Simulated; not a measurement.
Strongest site found for several adsorbates on bcc W (110).

Level of theory: PBE (plane waves to 420 eV, PAW).

Counted are starts at which the adsorbate stayed whole and on top. Thin slabs; no dispersion, zero-point or thermal terms; negative values mean binding.

| adsorbate, area an adsorbate | reference | bonded to | E_ads (eV) | shortest bond to the host (Å) |
|---|---|---|---|---|
| NH2, 29 Å² | NH3(g) − ½ H2(g) | 2 W | -1.08 | (withheld) |
| W, 29 Å² | an atom of bcc W | 4 W | (withheld) | 2.47 |
| Li, 7 Å² | an atom of bcc Li | 4 W | (withheld) | (withheld) |
| SiH3, 29 Å² | SiH4(g) − ½ H2(g) | 3 W | (withheld) | 2.51 |
| CH3, 29 Å² | CH4(g) − ½ H2(g) | 3 W | -0.01 | 2.28 |
| CO, 29 Å² | CO(g) | 3 W | -1.87 | 2.03 |
| Pt, 29 Å² | an atom of fcc Pt | 4 W | -0.92 | 2.53 |
| Ru, 29 Å² | an atom of hcp Ru | 4 W | -0.04 | 2.41 |

**Question.** What belongs in the gaps?

**Answer.** 
- NH2, 29 Å², shortest bond to the host (Å): 2.18
- W, 29 Å², E_ads (eV): 1.35
- Li, 7 Å², E_ads (eV): -0.61
- Li, 7 Å², shortest bond to the host (Å): 2.73
- SiH3, 29 Å², E_ads (eV): -2.32
